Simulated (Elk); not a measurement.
Worked example: self-consistent single point of TiCo (Pm-3m, 2 atoms in the cell) in Elk.

Level of theory: LDA (PW92), all-electron FP-LAPW, Elk's shipped species files, APW+lo basis with extra local orbitals (Elk).

```
CELL_PARAMETERS angstrom
      2.95505     0.00000     0.00000
      0.00000     2.95505     0.00000
      0.00000     0.00000     2.95505
ATOMIC_POSITIONS crystal
  Ti 0.00000 0.00000 0.00000
  Co 0.50000 0.50000 0.50000
```
Moments meant for the start (each program seeds them in its own way; μB, in the order of the atoms Ti Co): 1.0 3.0.

Reference input (self-consistent single point, DFT, PBE, all-electron FP-LAPW, Elk's shipped species files, APW+lo basis with extra local orbitals): xctype = 20; spinpol = true; rgkmax = 7.5; stype = 0; swidth = 0.00367493 Ha; ngridk = 8 8 8; reducebf = 0.7; tforce = true; gmaxvr = 18 1/bohr; lmaxapw = 10; lmaxo = 8; nxlo = 2. This run's input differs from it in these lines:

```diff
@@ -2,5 +2,2 @@
   0
-
-xctype
-  20
```

Log, with long lists cut:

```
│ Self-consistent loop started │
│ Loop number : 1 │
 total energy                :     -2249.82371423
 total moment                :    1.215710168
│ Loop number : 2 │
 total energy                :     -2249.11918027
 total moment                :    1.226220941
RMS change in Kohn-Sham potential (target) :   0.4761184594     (  0.1000000000E-05)
Absolute change in total energy (target)   :   0.7045339580     (  0.1000000000E-03)
│ Loop number : 3 │
 total energy                :     -2250.00328628
 total moment                :    1.213376912
RMS change in Kohn-Sham potential (target) :   0.4824279000     (  0.1000000000E-05)
   [... lines left out ...]
│ Loop number : 32 │
 total energy                :     -2243.19015086
 total moment                :  -0.4443109194E-04
RMS change in Kohn-Sham potential (target) :   0.7543377959E-06 (  0.1000000000E-05)
Absolute change in total energy (target)   :   0.3950012970E-03 (  0.1000000000E-03)
│ Loop number : 33 │
 total energy                :     -2243.19015035
 total moment                :  -0.1998912138E-04
RMS change in Kohn-Sham potential (target) :   0.4641022742E-06 (  0.1000000000E-05)
Absolute change in total energy (target)   :   0.9824723293E-04 (  0.1000000000E-03)
Convergence targets achieved

│ Loop number : 34 │

Energies :
 Fermi                       :     0.355950733523
 xc effective B-field        :    -0.384764229772E-11
 external B-field            :      0.00000000000
 total energy                :     -2243.19016797
 (external B-field energy excluded from total)

Density of states at Fermi energy :    47.56299125
 (states/Hartree/unit cell)

Estimated indirect band gap :   0.1050342617E-02
 from k-point     19 to k-point     25
Estimated direct band gap   :   0.6126476089E-02
 at k-point     25

Charges :
 core                        :    22.00000000
 valence                     :    27.00000000
 interstitial                :    2.704104319
 muffin-tins (core leakage)
  species :    1 (Ti)
   atom    1                 :    20.19100880     (  0.2393774068E-08)
  species :    2 (Co)
   [... lines left out ...]
 total moment                :   0.5267211505E-05
   [... lines left out ...]
   total force               :    -0.00000000    0.00000000    0.00000000
   total magnitude           :     0.00000000
 species :    2 (Co)
  atom :    1
   Hellmann-Feynman          :     0.00000000    0.00000000    0.00000000
   IBS                       :    -0.00000000   -0.00000000    0.00000000
   total force               :     0.00000000   -0.00000000    0.00000000
   total magnitude           :     0.00000000
```

The run converged in 34 iterations. The count includes the last loop, which Elk runs after its targets are met. Against the reference run the size of the net moment goes from 0.46 to 0.00 μB/atom.

The starting cell comes from a database of computed structures (which also holds hypothetical and non-ambient phases and stackings), without a prior relaxation at this level. Its lattice was rescaled by a random factor within 2.5 % of one. The starting moments vanished: the run ended non-magnetic, which need not be the lowest state. Nor need the reference run's magnetic state be the lowest in PBE (real TiCo is a paramagnet), so the change in moment may come from the state reached and not from the functional alone. Values depend on the basis (sphere radii, cutoffs, local orbitals), which need not be converged. The log's line on a gap gives a spacing of levels on this mesh, which the program prints for metals too.

Cost on one core of a shared machine: roughly 2 min.
